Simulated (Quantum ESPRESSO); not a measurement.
Input and output of a self-consistent single point for the (001) slab of Sc (cut from a parent of space group no. 194; 4 atoms in the cell) (Quantum ESPRESSO).

Level of theory: LDA (PZ), GBRV 1.5 ultrasoft (LDA) pseudopotentials (plane waves; Quantum ESPRESSO).

```
CELL_PARAMETERS angstrom
      3.27279     0.00000     0.00000
     -1.63639     2.83432     0.00000
      0.00000     0.00000    21.99890
ATOMIC_POSITIONS crystal
  Sc 0.33333 0.66667 0.31820
  Sc 0.66667 0.33333 0.43940
  Sc 0.33333 0.66667 0.56060
  Sc 0.66667 0.33333 0.68180
```

Reference input (self-consistent single point, DFT, PBE, plane waves, SSSP 1.1.2 efficiency (PBE) pseudopotentials): ecutwfc = 60 Ry; occupations = smearing; smearing = fd; degauss = 0.0073499 Ry; mixing_mode = local-TF; potentials = {Sc: Sc_ONCV_PBE-1.0.oncvpsp.upf}; K_POINTS = automatic 12 12 1 0 0 0; conv_thr = 1e-11 Ry; mixing_beta = 0.3. This run's input differs from it in these lines:

```diff
@@ -12,3 +12,4 @@
    ntyp = 1,
-   ecutwfc = 60,
+   ecutwfc = 50,
+   ecutrho = 400,
    occupations = 'smearing',
@@ -23,3 +24,3 @@
 ATOMIC_SPECIES
-Sc    44.9559  Sc_ONCV_PBE-1.0.oncvpsp.upf
+Sc    44.9559  sc_lda_v1.uspp.F.UPF
 ATOMIC_POSITIONS {angstrom}
```

Log, with long lists cut:

```
     Self-consistent Calculation

     iteration #  1     ecut=    50.00 Ry     beta= 0.30

     negative rho (up, down):  1.026E-07 0.000E+00

     total energy              =    -377.17197617 Ry
     estimated scf accuracy    <       2.38893083 Ry

     iteration #  2     ecut=    50.00 Ry     beta= 0.30

     total energy              =    -377.04731048 Ry
     estimated scf accuracy    <       1.28435908 Ry

     iteration #  3     ecut=    50.00 Ry     beta= 0.30

     total energy              =    -377.07514712 Ry
     estimated scf accuracy    <       0.23648779 Ry

   [... 29 blocks of this kind left out ...]

     iteration # 33     ecut=    50.00 Ry     beta= 0.30

     negative rho (up, down):  9.213E-05 0.000E+00

     total energy              =    -377.10670207 Ry
     estimated scf accuracy    <          2.8E-11 Ry

     iteration # 34     ecut=    50.00 Ry     beta= 0.30

     negative rho (up, down):  9.205E-05 0.000E+00
     End of self-consistent calculation

     the Fermi energy is     2.5370 ev

!    total energy              =    -377.10670207 Ry
     estimated scf accuracy    <          2.8E-12 Ry
     smearing contrib. (-TS)   =      -0.02340187 Ry
     internal energy E=F+TS    =    -377.08330020 Ry

     convergence has been achieved in  34 iterations

     negative rho (up, down):  9.205E-05 0.000E+00

     Forces acting on atoms (cartesian axes, Ry/au):

     atom    1 type  1   force =     0.00000000    0.00000000    0.02081907
     atom    2 type  1   force =     0.00000000    0.00000000   -0.00790967
     atom    3 type  1   force =     0.00000000    0.00000000    0.00790967
     atom    4 type  1   force =     0.00000000    0.00000000   -0.02081907

     Total force =     0.031496     Total SCF correction =     0.000006

     negative rho (up, down):  9.205E-05 0.000E+00
          total   stress  (Ry/bohr**3)                   (kbar)     P=      -26.65
  -0.00017143   0.00000000   0.00000000          -25.22        0.00        0.00
   0.00000000  -0.00017143   0.00000000            0.00      -25.22        0.00
   0.00000000   0.00000000  -0.00020054            0.00        0.00      -29.50

   JOB DONE.
```

The run converged in 34 iterations. Against the reference run the largest force goes from 0.246 to 0.535 eV/Å. The full log also holds: “c_bands:  3 eigenvalues not converged”.

The starting cell comes from a database of computed structures (which also holds hypothetical and non-ambient phases and stackings), without a prior relaxation at this level. The slab is cut from that crystal, and its faces are unrelaxed. Its lattice was rescaled in the plane by a random factor within 2.5 % of one.

Cost on one core of a shared machine: roughly 3 min.
